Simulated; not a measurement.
Starting structure for the (11-22) surface of hcp Y in its 1x1 cell, outermost plane spacing 1.54 Å in the ideal cut.

```
CELL_PARAMETERS angstrom
      6.33529     0.00000     0.00000
      0.00000     6.75235     0.00000
      0.00000     0.00000    27.00000
ATOMIC_POSITIONS crystal
  Y  0.33333 0.82336 0.30072
  Y  0.16667 0.32336 0.30072
  Y  0.83333 0.97007 0.35766
  Y  0.66667 0.47007 0.35766
  Y  0.33333 0.11679 0.41460
  Y  0.16667 0.61679 0.41460
  Y  0.83333 0.26350 0.47153
  Y  0.66667 0.76350 0.47153
  Y  0.33333 0.41021 0.52847
  Y  0.16667 0.91021 0.52847
  Y  0.83333 0.55693 0.58540
  Y  0.66667 0.05693 0.58540
  Y  0.33333 0.70364 0.64234
  Y  0.16667 0.20364 0.64234
  Y  0.83333 0.85036 0.69928
  Y  0.66667 0.35036 0.69928
```

Level of theory: PBE (plane waves to 420 eV, PAW).

Set-up: 16 atoms, 10.8 Å thick at the start; mesh 6x6x1; 0.1 eV smearing; dipole correction on; all atoms relaxed; start symmetry kept, larger cells not searched; no spin, no spin-orbit, no U.

### Question
Which atoms move most when this structure relaxes, how far, and what energy is gained?

### Answer
the energy falls by 0.19 eV. Moves over a fifth of the largest (Å, atoms counted from 1):

```
atom     Δx     Δy     Δz
----  -----  -----  -----
Y1     0.03   0.11   0.19
Y2    -0.03   0.11   0.19
Y15    0.03  -0.11  -0.19
Y16   -0.03  -0.11  -0.19
Y3     0.06   0.00   0.04
Y4    -0.06   0.00   0.04
Y13    0.06   0.00  -0.04
Y14   -0.06   0.00  -0.04
```

Path of the relaxation:

```tsv
step	E − E_final (eV)	largest force component (eV/Å)
1	0.188	0.409
2	0.009	0.054
3	0.002	0.024
4	0.000	0.010
5	0.000	0.005
```
